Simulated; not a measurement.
The starting structures come from a database of crystals and need not be the phases stable at ambient conditions.

 Where the default PAW files enter, the runs use the earlier of the program's two default sets.

By LDA and PBEsol, the system below comes out a metal.

Input:

```xyz
3
Lattice="4.0464 0.0000 0.0000 -0.0286 4.0463 0.0000 2.0089 2.0231 2.8713" Properties=species:S:1:pos:R:3 pbc="T T T"
Al     1.9946     4.0463     1.4357
Al     4.0321     2.0231     1.4357
Cu     2.0089     2.0231     0.0000
```

Space group of this cell: I4/mmm. The cell is taken as given.

The current runs along the normal of the first two printed vectors, the (110) plane. All runs by the program, plane waves and PAW, without spin-orbit coupling; the base is PBEsol.

```json
[
 {"run": "base", "mean pressure (GPa)": "-0.1", "G/A, both spins (10¹⁵ S/m²)": "0.82"},
 {"run": "all lengths scaled by 0.98", "mean pressure (GPa)": "7.1", "G/A, both spins (10¹⁵ S/m²)": "0.84"},
 {"run": "all lengths scaled by 1.02", "mean pressure (GPa)": "-5.5", "G/A, both spins (10¹⁵ S/m²)": "0.79"},
 {"run": "lda in place of pbesol", "mean pressure (GPa)": "-3.2", "G/A, both spins (10¹⁵ S/m²)": "0.82"},
 {"run": "lengths across the current scaled by 0.98, ions clamped", "mean pressure (GPa)": "4.5", "G/A, both spins (10¹⁵ S/m²)": "0.83"},
 {"run": "lengths across the current scaled by 1.02, ions clamped", "mean pressure (GPa)": "-3.9", "G/A, both spins (10¹⁵ S/m²)": "___"},
 {"run": "lengths along the current scaled by 0.97, ions clamped", "mean pressure (GPa)": "3.3", "G/A, both spins (10¹⁵ S/m²)": "0.82"},
 {"run": "lengths along the current scaled by 1.03, ions clamped", "mean pressure (GPa)": "-3.0", "G/A, both spins (10¹⁵ S/m²)": "0.79"}
]
```

Task: Complete the blanks.

Result: 
- lengths across the current scaled by 1.02, ions clamped, G/A, both spins (10¹⁵ S/m²): 0.78
